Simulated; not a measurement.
A self-consistent single point of CsBr (Pm-3m, 2 atoms in the cell) with the unnamed code.

Computed with PBE, PAW files (plane waves; the unnamed code).

```
CELL_PARAMETERS angstrom
      4.43333     0.00000     0.00000
      0.00000     4.43333     0.00000
      0.00000     0.00000     4.43333
ATOMIC_POSITIONS crystal
  Cs 0.00000 0.00000 0.00000
  Br 0.50000 0.50000 0.50000
```

Reference input (self-consistent single point, DFT, PBE, plane waves, PAW files): basis.ecutwfc = 420 eV; kpoints.mp_grid.grid = 8 8 8; hamiltonian.xc = pbe; hamiltonian.pseudopotentials = {kind: paw} (the program's default PAW files); scf.occupations.method = gaussian; scf.occupations.width = 0.01 eV. This run's input differs from it in these lines:

Unnamed-code input:
```diff
@@ -10,3 +10,3 @@
 basis:
-  ecutwfc: 420.0
+  ecutwfc: 250.0
 kpoints:
```

The program printed (abridged):

```
SCF iter   1: F=—  HF=-8457.862435 eV  |F-HF|=—  |Δ(HF+E_count)|=         —  Δρ=2.66e-2  dr2=1.23e0  ethr=3.10e-3  ⟨swp⟩=7.3  Hψ=2787  notcnv=0
all-band conjugate gradients solve this SCF's bands
preconditioner: auto → Resta (q_TF=auto, 2.057 Å⁻¹)
SCF iter   2: F=—  HF=-8457.466183 eV  |F-HF|=—  |Δ(HF+E_count)|=   3.96e-1  Δρ=8.60e-3  dr2=1.37e-1  ethr=3.10e-3  ⟨swp⟩=3.7  Hψ=1095  notcnv=0
SCF iter   3: F=—  HF=-8457.423981 eV  |F-HF|=—  |Δ(HF+E_count)|=   4.22e-2  Δρ=2.85e-3  dr2=1.20e-2  ethr=8.55e-4  ⟨swp⟩=3.4  Hψ=871  notcnv=0
SCF iter   4: F=—  HF=-8457.425767 eV  |F-HF|=—  |Δ(HF+E_count)|=   1.79e-3  Δρ=5.57e-4  dr2=3.60e-4  ethr=7.51e-5  ⟨swp⟩=2.1  Hψ=1028  notcnv=0
SCF iter   5: F=—  HF=-8457.426163 eV  |F-HF|=—  |Δ(HF+E_count)|=   3.96e-4  Δρ=1.06e-4  dr2=1.43e-5  ethr=2.25e-6  ⟨swp⟩=2.0  Hψ=805  notcnv=0
SCF iter   6: F=—  HF=-8457.425839 eV  |F-HF|=—  |Δ(HF+E_count)|=   3.24e-4  Δρ=1.47e-5  dr2=1.69e-7  ethr=8.91e-8  ⟨swp⟩=2.0  Hψ=736  notcnv=0
SCF iter   7: F=-8457.425840 eV  HF=-8457.425840 eV  |F-HF|=6.34e-9  |Δ(HF+E_count)|=   3.67e-7  Δρ=2.13e-6  dr2=3.84e-9  ethr=6.25e-10  ⟨swp⟩=5.5  Hψ=2131  notcnv=0
SCF 1 converged in 7 iterations: F = -8457.425840 eV  dr2 = 3.84e-9
Free energy (F): -8457.425840 eV
Internal energy: -8457.425840 eV  (E = F + TS)
E sigma→0 (E₀):  -8457.425840 eV
Fermi energy:    4.423946 eV
--- Forces (eV/Å), atoms counted from 1 ---
  atom   1  Cs    -0.00000000     0.00000000     0.00000000
  atom   2  Br     0.00000000    -0.00000000     0.00000000
--- Stress (GPa, compression-positive) ---
       -0.312083      -0.000000       0.000000
        0.000000      -0.312083      -0.000000
        0.000000       0.000000      -0.312083
  P = ⅓ Tr σ = -0.3121 GPa (-3.121 kbar)
  The stress holds the Pulay correction. Without it, at fixed plane waves, as pw.x and ABINIT print it: P = -2.5398 GPa
```

The run converged in 7 iterations. Against the reference run the free energy rises by 105 meV/atom, the pressure hardly changes (-0.34 to -0.31 GPa) and the gap on the mesh goes from 4.148 to 4.176 eV.

The starting cell comes from a database of computed structures (which also holds hypothetical and non-ambient phases and stackings), without a prior relaxation at this level. Its lattice was rescaled by a random factor within 2.5 % of one. The unnamed code's pressure includes its estimate of the finite-basis (Pulay) stress. Without the estimate this run gives -2.54 GPa. The cutoff lies below the one recommended for these files.
